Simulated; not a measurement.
A structure of (SiC)9/(GaN)7 zinc blende (110) superlattice on GaN (GaN held in this type, which need not be the stable form) off equilibrium:

```xyz
32
Lattice="3.2163 0.0000 0.0000 0.0000 4.5485 0.0000 0.0000 0.0000 24.8114" Properties=species:S:1:pos:R:3 pbc="T T T"
Si     0.0000     0.0000     0.0000
C      1.6082     1.1371     0.0000
Si     1.6082     2.2743     1.5060
C      0.0000     3.4114     1.5060
Si     0.0000     0.0000     3.0120
C      1.6082     1.1371     3.0120
Si     1.6082     2.2743     4.5181
C      0.0000     3.4114     4.5181
Si     0.0000     0.0000     6.0241
C      1.6082     1.1371     6.0241
Si     1.6082     2.2743     7.5301
C      0.0000     3.4114     7.5301
Si     0.0000     0.0000     9.0361
C      1.6082     1.1371     9.0361
Si     1.6082     2.2743    10.5421
C      0.0000     3.4114    10.5421
Si     0.0000     0.0000    12.0482
C      1.6082     1.1371    12.0482
Ga     1.6082     2.2743    13.6053
N      0.0000     3.4114    13.6053
Ga     0.0000     0.0000    15.2134
N      1.6082     1.1371    15.2134
Ga     1.6082     2.2743    16.8216
N      0.0000     3.4114    16.8216
Ga     0.0000     0.0000    18.4298
N      1.6082     1.1371    18.4298
Ga     1.6082     2.2743    20.0379
N      0.0000     3.4114    20.0379
Ga     0.0000     0.0000    21.6461
N      1.6082     1.1371    21.6461
Ga     1.6082     2.2743    23.2543
N      0.0000     3.4114    23.2543
```

All values below come from PBE (plane waves to 420 eV, PAW). Spin–orbit coupling is left out. Its k-point mesh 7×5×1, Fermi–Dirac width 0.01 eV.

**Question.** What forces act on the atoms (eV/Å, in the order given), and what is the pressure?

**Answer.** 
| atom | Fx | Fy | Fz |
|---|---|---|---|
| Si1 | 0.000 | 0.214 | -0.968 |
| C2 | 0.000 | -1.823 | 0.651 |
| Si3 | 0.000 | 0.130 | -0.191 |
| C4 | 0.000 | -0.581 | -0.391 |
| Si5 | 0.000 | 0.492 | -0.018 |
| C6 | 0.000 | -0.336 | 0.075 |
| Si7 | 0.000 | 0.288 | -0.016 |
| C8 | 0.000 | -0.366 | -0.038 |
| Si9 | 0.000 | 0.387 | 0.000 |
| C10 | 0.000 | -0.333 | 0.000 |
| Si11 | 0.000 | 0.288 | 0.016 |
| C12 | 0.000 | -0.366 | 0.038 |
| Si13 | 0.000 | 0.492 | 0.018 |
| C14 | 0.000 | -0.336 | -0.075 |
| Si15 | 0.000 | 0.130 | 0.191 |
| C16 | 0.000 | -0.581 | 0.391 |
| Si17 | 0.000 | 0.214 | 0.968 |
| C18 | 0.000 | -1.823 | -0.651 |
| Ga19 | 0.000 | 0.012 | 0.623 |
| N20 | 0.000 | 1.628 | -0.995 |
| Ga21 | 0.000 | 0.211 | 0.160 |
| N22 | 0.000 | 0.162 | 0.288 |
| Ga23 | 0.000 | -0.097 | 0.007 |
| N24 | 0.000 | 0.009 | -0.067 |
| Ga25 | 0.000 | 0.055 | 0.000 |
| N26 | 0.000 | 0.007 | 0.000 |
| Ga27 | 0.000 | -0.097 | -0.007 |
| N28 | 0.000 | 0.009 | 0.067 |
| Ga29 | 0.000 | 0.211 | -0.160 |
| N30 | 0.000 | 0.162 | -0.288 |
| Ga31 | 0.000 | 0.012 | -0.623 |
| N32 | 0.000 | 1.628 | 0.995 |

Pressure: -4.84 GPa.
